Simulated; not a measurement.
Take BeS in the zinc blende structure (space group F-43m, No. 216; a = 4.838 Å) as the base.

The other end (x = 1) is CaS in the zinc blende structure (space group F-43m, No. 216; a hypothetical phase, not in the database extracts checked): 30.20 Å³/atom, gap 3.59 eV; this end may not be an ambient phase.

The values are results of PBEsol (plane waves to 420 eV, PAW, spin-orbit coupling left out), not measurements.

Base values:

Valence-band top at Γ: 0.00, 0.00, 0.00 eV
Shortest interatomic distance: 2.095 Å

One thing is altered: a fraction x = 0.5 of the Be sites is given to Ca, ordered in a cell of 8 atoms (starting symmetry Pmn2_1) and fully relaxed.

Tabulated Pauling electronegativity and covalent radius: Be 1.57, 0.96 Å; Ca 1.00, 1.76 Å.

Starting cell:

```
CELL_PARAMETERS angstrom
      0.00000    -2.80959    -2.80959
     -5.61917     0.00000     0.00000
      0.00000     5.61917    -5.61917
ATOMIC_POSITIONS crystal
  S  0.50000 0.25000 0.00000
  S  0.00000 0.75000 0.75000
  S  0.50000 0.25000 0.50000
  S  0.00000 0.75000 0.25000
  Be 0.00000 0.00000 0.00000
  Be 0.50000 0.50000 0.75000
  Ca 0.00000 0.00000 0.50000
  Ca 0.50000 0.50000 0.25000
```

Problem. Predict the new gap character, mixing energy, valence-band top at Γ and shortest interatomic distance.

Solution. The gap character (in this cell's own zone, which can be folded) comes out as direct at Γ; the mixing energy is +23 meV/atom (against an end that may be hypothetical); the valence-band top at Γ (three highest levels, from the VBM) changes from 0.00, 0.00, 0.00 eV to 0.00, -0.37, -0.93 eV; the shortest interatomic distance shrinks by 0.037 Å to 2.058 Å.

Each cell is one ordered arrangement of few atoms, which overstates ordering effects compared with a random alloy. Whether these cells are dynamically stable was not tested. Under x(Ca) = 0.5, 8 atoms, Pmn2_1 the cell changed shape so far that it is another structure. Labels are those of the standard path for the cell's own space group.

The program is a first-principles code.
